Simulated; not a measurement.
Cr2GaN (P6₃/mmc, No. 194; start mp-10371), treated with PBEsol (plane waves, PAW).

Numerical settings: plane-wave cutoff 520 eV, 24×24×6 k mesh (along the axes of the cell as run), Fermi–Dirac smearing 0.05 eV, spin-polarised (ferromagnetic start, which ended antiferromagnetic: Cr layers parallel across Ga, antiparallel across N), scalar-relativistic PAW data made under PBE.

Cell (relaxed with PBEsol):

Cr$_{2}$GaN has the hexagonal space group P6₃/mmc (No. 194), Pearson symbol hP8. Cell: a = 2.860 Å, b = 2.860 Å, c = 12.181 Å, α = 90.00°, β = 90.00°, γ = 120.00°. Cr on 4f sees 3 N at 1.925 Å and 3 Cr at 2.576 Å and 3 Ga at 2.638 Å. Ga on 2c has 6 Cr at 2.638 Å and 6 Ga at 2.860 Å (anticuboctahedral). N on 2a has 6 Cr at 1.925 Å (octahedral). (Neighbours: up to the widest gap in distance over summed covalent radii, below 1.35, at either atom; cation-cation and far metal-metal contacts left out.)

**Question.** Predict the magnetic moment (largest site, within a sphere).

**Answer.** 
* **magnetic moment (largest site, within a sphere)**: 0.61 μB

The run finds no gap.

Note: the magnetic order is the one the run ended in, not taken from measurement; cell and atoms were held fixed in this run, not relaxed again in this order (largest force 0.15 eV/Å, pressure 1.3 GPa).

Moments are spin moments.

The computed numbers hold no vibrational or temperature effects.

It cost around 50 core-minutes (rough) of CPU time.

A start named mp-… is a Materials Project structure, which can be a computed phase never made.
